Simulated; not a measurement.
We look at the reaction energy. Reaction: SnC8 (P6/mmm) + 8 C (graphite) → SnC16 (C2/m). A negative value means that the right-hand side lies lower.

SnC16 (C2/m), 17 atoms in the cell; this is a structure built by hand that this text hasn't matched to a measured one, k-point mesh 8×8×4 on the run's own vectors.
```yaml
crystal:
  lattice:
    - [-4.27176, 2.46690, -0.00148]
    - [-4.27176, -2.46690, -0.00148]
    - [-1.42113, 0.00000, 9.16867]
  atoms:
    - { symbol: C, position: [0.00067, 0.00067, 0.97203] }
    - { symbol: C, position: [0.16734, 0.16734, 0.96997] }
    - { symbol: C, position: [0.90122, 0.90122, 0.61021] }
    - { symbol: C, position: [0.06723, 0.06723, 0.61216] }
    - { symbol: C, position: [0.00074, 0.49967, 0.97172] }
    - { symbol: C, position: [0.16766, 0.66663, 0.97205] }
    - { symbol: C, position: [0.90127, 0.40022, 0.61015] }
    - { symbol: C, position: [0.06821, 0.56715, 0.61051] }
    - { symbol: C, position: [0.49967, 0.00074, 0.97172] }
    - { symbol: C, position: [0.66663, 0.16766, 0.97205] }
    - { symbol: C, position: [0.40022, 0.90127, 0.61015] }
    - { symbol: C, position: [0.56715, 0.06821, 0.61051] }
    - { symbol: C, position: [0.50065, 0.50065, 0.97006] }
    - { symbol: C, position: [0.66666, 0.66666, 0.97202] }
    - { symbol: C, position: [0.40054, 0.40054, 0.61224] }
    - { symbol: C, position: [0.56721, 0.56721, 0.61017] }
    - { symbol: Sn, position: [0.78362, 0.78362, 0.29111] }
```

SnC8 (P6/mmm), 9 atoms in the cell; this is a structure built by hand that this text hasn't matched to a measured one, k-point mesh 8×8×8 on the run's own vectors.
```yaml
crystal:
  lattice:
    - [-6.10098, 0.00000, 0.00000]
    - [0.00000, 2.46338, 4.26670]
    - [0.00000, 2.46338, -4.26670]
  atoms:
    - { symbol: C, position: [0.00000, 0.99883, 0.00117] }
    - { symbol: C, position: [0.00000, 0.16498, 0.83502] }
    - { symbol: C, position: [0.00000, 0.49730, 0.00117] }
    - { symbol: C, position: [0.00000, 0.66447, 0.83399] }
    - { symbol: C, position: [0.00000, 0.99883, 0.50270] }
    - { symbol: C, position: [0.00000, 0.16601, 0.33553] }
    - { symbol: C, position: [0.00000, 0.49832, 0.50168] }
    - { symbol: C, position: [0.00000, 0.66447, 0.33553] }
    - { symbol: Sn, position: [0.50000, 0.83164, 0.16836] }
```

C (graphite, P6₃/mmc), 4 atoms in the cell, k-point mesh 18×18×6 on the run's own vectors. Conventional cell: a = 2.465 Å, b = 2.465 Å, c = 6.742 Å, α = 90.00°, β = 90.00°, γ = 120.00°.

All numbers come from an electronic-structure code, plane waves with PAW, the program's default PAW set, cutoff 420 eV, 500 eV for r2SCAN. The structures are at rest with PBE+D3(BJ); other levels are single points on them. Neutral cells; Fermi-Dirac smearing of at most 0.05 eV in the solids, energies taken to zero width. The lattices are those relaxed with PBE+D3(BJ), so at other levels the solids can be strained, which adds to the spread. Larger cells are relaxed on a coarser mesh till forces fall under 0.03 eV/Å, which some starts already meet. A dispersion term (D3(BJ), or D4 for r2SCAN) was computed beside these levels and is taken off wherever the name lacks it. Static lattices, no vibrational contributions. The structures are the rest points that the relaxations reached, not proven lowest. Spin-orbit coupling is left out.

Levels: PBE, PBE+D3(BJ), LDA, RPBE, r2SCAN, r2SCAN+D4.

**Question.** Do the levels agree on the sign?

**Answer.** too close to call: PBE (0.02), PBE+D3(BJ) (-0.02), r2SCAN (0.00), r2SCAN+D4 (-0.03); downhill: LDA (-0.07); uphill: RPBE (0.07) (values in eV; within 0.05 eV of zero counts as too close to call). The levels shown span 0.14 eV, from LDA (-0.07) to RPBE (0.07). They disagree on the sign.
